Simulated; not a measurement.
Take CdTe in the wurtzite structure (space group P6_3mc, No. 186; a = 4.583 Å, c = 7.516 Å; a cell from a computed database, its experimental status unchecked) as the base.

It is then changed as follows: cell and atoms relaxed at a pressure of 0.7 GPa.

Levels (PAW): PBEsol (420 eV, no SOC); PBEsol+SOC (420 eV, with spin-orbit coupling).

The geometry is relaxed with PBEsol.

PBEsol electron mass: 0.059 mₑ along c, 0.064 mₑ across (at Γ)
PBEsol valence-band top at Γ: 0.00, 0.00, -0.08 eV
PBEsol band gap: 0.74 eV

**Question.** What does PBEsol+SOC give at this geometry for the electron mass, valence-band top at Γ and band gap?

**Answer.** The electron mass becomes 0.048 mₑ along c, 0.052 mₑ across (at Γ) (PBEsol: 0.059 mₑ along c, 0.064 mₑ across (at Γ)); the valence-band top at Γ (three highest Kramers pairs, from the VBM) becomes 0.00, -0.05, -0.85 eV (PBEsol: 0.00, 0.00, -0.08 eV); the band gap falls by 0.272 eV to 0.46 eV.

Single points use the geometry relaxed with PBEsol. Differences between runs with and without spin-orbit coupling are approximate. With Te present, leaving out spin-orbit coupling can change the band edges. Load acts through the strain it causes; cell and atoms are relaxed under it. Masses are band curvatures over ±0.01 Å⁻¹ around the edge. No phonon test of stability was made. The base started in Cmc2_1 and relaxed to P6_3mc at this level. This is not the structure that CdTe has at room temperature and ambient pressure.
